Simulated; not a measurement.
Structures of equal composition on the (0001) surface of wurtzite GaN (Ga plane on top): 2x2 O adatom at H3; 2x2 O adatom at T4. The slabs share one bottom face, and each structure is named by its start. These are constructed structures in small cells; real faces may alloy, dewet or reconstruct in larger ones, and not all known structures of the face are among them. Slabs of about 14 Å, Fermi-Dirac smearing of 0.025 eV. Bottom of the slabs: H caps. Relaxed from the named starts with such symmetry as they have, on meshes of like density; energies extrapolated to zero smearing; spin only where a row says so; no spin-orbit coupling, no U. Brackets mark spin-polarised runs, whose order is one that fits the cell. Where a second, spin-polarised start was run, the lower counts.

Calculation: r2SCAN, at the PBE geometry (plane waves to 500 eV, PAW).

Q: Put the candidates in order of energy per 1x1 cell, lowest first, for r2SCAN, at the PBE geometry.

A: 2x2 O adatom at H3 (0.000 eV [spin, 0.1 μB a cell], no gap on the mesh), 2x2 O adatom at T4 (0.290 eV (1 N–O bonds broke) [spin start, no net moment], no gap on the mesh)
